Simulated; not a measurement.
Step 3 of the relaxation of C interstitial started as a split pair with C in 3C silicon carbide, charge +1: positions (Å) and forces (eV/Å). These are PBE, PAW (plane waves to 420 eV) values and carry that method's errors. 2×2×2 shifted k-points, spin-polarised from a moment of 1 μB. The relaxation began from the geometry relaxed at the charge before, with small random moves. Other starts of this defect can end lower.

```
65
Lattice="8.7600 0.0000 0.0000 0.0000 0.0000 -8.7600 0.0000 8.7600 0.0000" Properties=species:S:1:pos:R:3:forces:R:3 pbc="T T T"
Si    -0.0103    -0.0119     0.0073    0.0865    0.0009    0.0439
Si    -0.0937     2.0968    -2.2962   -0.0201   -0.0102    0.0795
Si     2.2521     2.0756     0.1433   -0.4305   -0.0652    0.1428
Si     2.1856    -0.0075    -2.1888   -0.0046   -0.0091   -0.0234
C      1.0992     1.0627    -3.3036    0.0289    0.0417    0.0164
C      3.2753     1.1038    -1.0942   -0.0271    0.0582   -0.0078
C      3.3732     3.2840    -3.3571   -0.0578    0.0679    0.0418
Si    -0.1161     4.4443     0.1436   -0.0733   -0.4208    0.1788
Si     0.0072     6.5865    -2.1895    0.0034   -0.0422   -0.0021
Si     2.1893     6.5789    -0.0088   -0.0172   -0.0505   -0.0103
Si     2.4282     4.6173    -2.4590   -0.7325   -0.7169    0.5462
C      1.0943     7.6684    -1.0918   -0.0207   -0.0008    0.0308
C      1.0954     5.5625    -3.3572    0.0482   -0.0215    0.0361
C      3.3192     5.5104    -1.1037    0.0937    0.0645    0.0049
C      3.2895     7.6735    -3.2890    0.0289    0.0441   -0.0029
Si    -0.0068    -0.0200    -4.3915   -0.0182   -0.0491    0.0028
Si    -0.0107     2.1808    -6.5342    0.0337    0.0348   -0.0573
Si     2.1986     2.1933    -4.3784   -0.0693   -0.0271   -0.0917
Si     2.1963    -0.0234    -6.5482   -0.0435    0.0080   -0.0350
C      1.0974     3.2890    -5.4586   -0.0227   -0.0488   -0.0561
C      1.0810     1.0438    -7.6024    0.0817   -0.1609    0.0446
C      3.2842     1.0930    -5.4742    0.0328    0.0002   -0.0088
C      3.2832     3.2950    -7.6646    0.0535   -0.0166    0.0514
Si     0.0034     4.3877    -4.3775   -0.0589   -0.0195   -0.1060
Si    -0.0094     6.5781    -6.5651    0.0165   -0.0147   -0.0118
Si     2.2014     6.6183    -4.4235   -0.0181    0.0918   -0.0801
Si     2.1905     4.3829    -6.5553   -0.0448   -0.0629   -0.0718
C      1.0887     7.6674    -5.4898    0.0162   -0.0128    0.0047
C      1.1034     5.4754    -7.6633   -0.0120    0.0516    0.0246
C      3.2933     5.4842    -5.4829   -0.0027    0.0100   -0.0047
C      3.2828     7.6625    -7.6682    0.0090   -0.0162   -0.0309
Si     4.3836    -0.0068     0.0003   -0.0064   -0.0262    0.0410
Si     4.3957     2.1954    -2.1908   -0.0160    0.0446    0.0349
Si     6.5569     2.1832     0.0068    0.0153    0.0015    0.0683
Si     6.5529    -0.0179    -2.1966   -0.0292   -0.0090   -0.0157
C      5.4785     3.2834    -1.0905   -0.0343    0.0162   -0.0213
C      5.4703     1.0913    -3.2828    0.0056   -0.0158   -0.0065
C      7.6322     1.0616    -1.0934   -0.1365   -0.0985   -0.1149
C      7.6317     3.2898    -3.3031    0.0270   -0.0010   -0.0207
Si     4.3885     4.3797    -0.0075   -0.0542   -0.0015   -0.0434
Si     4.4071     6.5977    -2.2011    0.1150    0.1179    0.0043
Si     6.5618     6.5755     0.0010   -0.0166   -0.0115    0.0366
Si     6.5632     4.3758    -2.1896   -0.0406    0.0055    0.0118
C      5.4750     7.6660    -1.0951    0.0112    0.0124   -0.0171
C      5.4824     5.4798    -3.2889    0.0506    0.0288   -0.0004
C      7.6726     5.4665    -1.0922    0.0558   -0.0060   -0.0512
C      7.6612     7.6607    -3.2831   -0.0004   -0.0053    0.0122
Si     4.3837     0.0037    -4.3831    0.0128   -0.0087   -0.0034
Si     4.3864     2.1815    -6.5661   -0.0278    0.0192   -0.0100
Si     6.5478     2.1827    -4.3937   -0.0299    0.0173    0.0457
Si     6.5625    -0.0062    -6.5691    0.0075   -0.0013    0.0132
C      5.4749     3.2798    -5.4905   -0.0077    0.0103    0.0131
C      5.4683     1.0862    -7.6638    0.0004    0.0211   -0.0372
C      7.6515     1.0823    -5.4636    0.0294    0.0276   -0.0137
C      7.6125     3.2724    -7.6028   -0.1793    0.1016    0.0789
Si     4.4263     4.3925    -4.4234    0.1104   -0.0221   -0.0846
Si     4.3836     6.5756    -6.5785    0.0262    0.0207   -0.0043
Si     6.5727     6.5746    -4.3828   -0.0127    0.0220   -0.0050
Si     6.5441     4.3885    -6.5469    0.0394   -0.0553   -0.0607
C      5.4724     7.6639    -5.4757    0.0016   -0.0053    0.0021
C      5.4712     5.4750    -7.6678   -0.0220    0.0015   -0.0267
C      7.6611     5.4770    -5.4741    0.0265   -0.0134    0.0098
C      7.6566     7.6606    -7.6641   -0.0216   -0.0262   -0.0158
C      1.2497     3.4482    -1.7714    0.2061    0.1382   -0.2686
C      0.7421     2.9366    -0.6704    1.0356    0.9931   -0.1991
```

The cell's energy here lies 0.37 eV above the relaxed end, reached after 14 steps.
